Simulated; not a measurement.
Functionals compared on Cl on the 1x1 (0001) surface of TiB2 (cut with top plane 2 B), one in a 2x2 cell, started at the site 'top B', in the program (plane waves, PAW). The structure was relaxed with PBE; the other rows are single points on it, each with its references at the same level. Cutoff 420 eV (500 eV for r2SCAN).

Slab: 45 atoms, 9.5 Å thick at the start under the adsorbate (thin: gaps and levels are the slab's own); k 5x5x1, smearing 0.1 eV, dipole-corrected; 20 atoms held, the rest relaxed; held to the start's symmetry, so lower structures may exist; no spin, no spin-orbit, no U, no dispersion correction. At the end it is bonded to B. In PBE it is, or lies within 0.03 eV of, the lowest of the starts that converged. These notes are the PBE run's. Adsorption energies are against ½ Cl2(g). A negative adsorption energy means that the adsorbate is more stable on the surface than in its reference.

```tsv
functional	adsorption energy (eV)	work function of the top face (eV)	change of the work function (eV)	rough cost of the single point
PBE	-1.51	6.01	-0.03	–
RPBE	-1.33	5.93	-0.01	around 60 core-seconds (rough)
r2SCAN	-1.65	6.17	-0.01	about 2.2 core-minutes (a rough figure)
```

The program is a first-principles code.
